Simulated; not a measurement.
## InN, response to strain

The reference is InN in the zinc blende structure (space group F-43m, No. 216; a = 4.9992 Å). Axes: x, y, z lie along the cube axes.

Strains are applied to the cell and any free atomic positions relax; under biaxial strain the out-of-plane vector relaxes too; under stress the whole cell relaxes.

Calculations: r2SCAN, PAW, 500 eV (no spin-orbit coupling).

Notes on the quantities. energy relative to the base: free energy F; pressure: mean of the normal stresses, compression positive.

```csv
case,energy relative to the base,space group,pressure,shortest interatomic distance
base,0 meV/atom,F-43m (No. 216),0.0 GPa,2.165 Å
"biaxial strain −0.74 %, plane normal [001], relaxed out of plane",+0.7 meV/atom,I-4m2 (No. 119),0.7 GPa,2.161 Å
"biaxial strain −3.74 %, plane normal [110], relaxed out of plane",+34 meV/atom,Imm2 (No. 44),6.2 GPa,2.130 Å
"biaxial strain +3.64 %, plane normal [111], relaxed out of plane",+34 meV/atom,R3m (No. 160),___,2.174 Å
isotropic strain −1.30 %,+11 meV/atom,F-43m (No. 216),6.0 GPa,2.137 Å
isotropic strain +4.40 %,___,F-43m (No. 216),-13.4 GPa,2.260 Å
"uniaxial stress, 3 GPa compression along z",___,I-4m2 (No. 119),–,2.160 Å
tensor shear ε_xy = −0.77 %,+1.0 meV/atom,Imm2 (No. 44),0.0 GPa,2.162 Å
tensor shear ε_xz = +2.90 %,+14 meV/atom,Imm2 (No. 44),0.0 GPa,2.156 Å
"uniaxial stress, 0.5 GPa compression along z",+0.2 meV/atom,I-4m2 (No. 119),–,2.164 Å
```

What belongs in the blanks?


- biaxial strain +3.64 %, plane normal [111], relaxed out of plane, pressure: -6.1 GPa
- isotropic strain +4.40 %, energy relative to the base: +102 meV/atom
- uniaxial stress, 3 GPa compression along z, energy relative to the base: +7.0 meV/atom

The mesh was chosen for an insulator and is coarse for the gapless case. Stability under load was not tested beyond the relaxation. All final runs are without spin polarisation. This is not the structure that InN has at room temperature and ambient pressure.
